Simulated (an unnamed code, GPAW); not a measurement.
A GPAW input for a self-consistent single point of MgAlB4 (P6/mmm, 6 atoms in the cell) (DFT LDA (Perdew-Wang 92), plane waves, GPAW PAW datasets LDA (gpaw-data 1.0.1)):

```python
from ase import Atoms
from ase.units import GPa
from gpaw import GPAW, PW, FermiDirac

atoms = Atoms(['Mg', 'Al', 'B', 'B', 'B', 'B'],
              cell=[[3.027320, 0.000000, 0.000000],
                    [-1.513660, 2.621736, 0.000000],
                    [0.000000, 0.000000, 6.721940]],
              scaled_positions=[[0.000000, 0.000000, 0.500000],
                                [0.000000, 0.000000, 0.000000],
                                [0.666667, 0.333333, 0.233690],
                                [0.333333, 0.666667, 0.766310],
                                [0.333333, 0.666667, 0.233690],
                                [0.666667, 0.333333, 0.766310]],
              pbc=True)

calc = GPAW(mode=PW(900),
            xc='LDA',
            kpts={'size': (16, 16, 7), 'gamma': True},
            occupations=FermiDirac(0.1),
            nbands=-12,
            symmetry={'symmorphic': False, 'tolerance': 0.0005},
            maxiter=100)

atoms.calc = calc

energy = atoms.get_potential_energy()
print('Energy (eV):', round(energy, 6))
forces = atoms.get_forces()
print('Forces (eV/Ang):')
print(forces.round(5))
stress = atoms.get_stress()
print('Stress (GPa, Voigt):', (stress / GPa).round(4))
```

Problem. Translate this input to the unnamed code.

Solution. This is the input that was run; spellings and numerical settings could be chosen otherwise.

Unnamed-code input:
```yaml
crystal:
  lattice:
    - [3.027320, 0.000000, 0.000000]
    - [-1.513660, 2.621736, 0.000000]
    - [0.000000, 0.000000, 6.721940]
  atoms:
    - { symbol: Mg, position: [0.000000, 0.000000, 0.500000] }
    - { symbol: Al, position: [0.000000, 0.000000, 0.000000] }
    - { symbol: B, position: [0.666667, 0.333333, 0.233690] }
    - { symbol: B, position: [0.333333, 0.666667, 0.766310] }
    - { symbol: B, position: [0.333333, 0.666667, 0.233690] }
    - { symbol: B, position: [0.666667, 0.333333, 0.766310] }
kpoints:
  mp_grid: { grid: [16, 16, 7] }
hamiltonian:
  xc: lda
  pseudopotentials: { paw: { folder: ./paw }, kind: paw }
scf:
  occupations: { method: fermi_dirac, width: 0.0073 Ry }
output:
  forces: true
  eigenvalues: true
  stress: true
```

Basis settings and potentials, where a program has them, do not carry over. This input uses DFT, LDA (PW92), plane waves, PAW files made with PBE. LDA parametrisations can differ slightly between programs. The width in Ry is rounded to four decimals. Both were run: largest force 0.003 eV/Å in GPAW and 0.011 in the unnamed code.

On the unnamed code: the starting cell comes from a database of computed structures (which also holds hypothetical and non-ambient phases and stackings), without a prior relaxation at this level. With a pressure of about -5 GPa the cell is away from its equilibrium volume at this level.

On GPAW: the starting cell comes from a database of computed structures (which also holds hypothetical and non-ambient phases and stackings), without a prior relaxation at this level.
